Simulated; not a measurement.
Results of rVV10 (plane waves, PAW) for BaS3 (P-42₁m, No. 113).

Numerical settings: plane-wave cutoff 520 eV, 6×6×8 k mesh (along the axes of the cell as run), Fermi–Dirac smearing 0.01 eV, scalar-relativistic PAW data made under PBE.

Cell (relaxed at this level):

```yaml
crystal:
  lattice:
    - [6.95204, 0.00000, 0.00000]
    - [0.00000, 6.95204, 0.00000]
    - [0.00000, 0.00000, 4.17210]
  atoms:
    - { symbol: Ba, position: [0.00000, 0.00000, 0.00000] }
    - { symbol: Ba, position: [0.50000, 0.50000, 0.00000] }
    - { symbol: S, position: [0.00000, 0.50000, 0.20538] }
    - { symbol: S, position: [0.50000, 0.00000, 0.79462] }
    - { symbol: S, position: [0.18068, 0.31932, 0.47912] }
    - { symbol: S, position: [0.68068, 0.18068, 0.52088] }
    - { symbol: S, position: [0.31932, 0.81932, 0.52088] }
    - { symbol: S, position: [0.81932, 0.68068, 0.47912] }
```

**Question.** Estimate the smallest direct gap on the k points sampled, pressure derivative B′ of the bulk modulus, band gap and direct gap at Γ that the calculation returns.

**Answer.** 
- smallest direct gap on the k points sampled: 1.42 eV
- pressure derivative B′ of the bulk modulus: 4.9
- band gap: 1.36 eV
- direct gap at Γ: 1.43 eV

Note: the bulk modulus comes from volumes at which shape and atoms were relaxed.

Spin–orbit coupling is not included.

Cost on a shared machine: about 11 core-minutes (a rough figure).
